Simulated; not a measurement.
The reference is SrTiO₃ in the cubic perovskite structure (space group Pm-3m, No. 221; a = 3.891 Å). Axes: x, y, z lie along the cube axes.

Method: PBEsol, PAW, 420 eV (no SOC).

For the base:

| Quantity | Value |
|---|---|
| Shortest interatomic distance | 3.677 bohr |
| Smallest direct gap | 2.19 eV |

It is then changed as follows: uniaxial strain ε_zz = −1.20 %, all other strain components held at zero; the atoms relax in the strained cell.

**Question.** Predict the new smallest direct gap.

**Answer.** The smallest direct gap falls by 0.01 eV to 2.18 eV.

**Question.** What does the calculation give for the stress after the change?

**Answer.** The stress (xx, yy, zz, yz, xz, xy; compression positive) comes out as (1.28, 1.28, 4.47, 0.00, 0.00, 0.00) GPa.

No phonon test of stability was made. The final runs are not spin-polarised. Many cubic perovskites are stable only at high temperature; tilts and polar distortions were not tested.
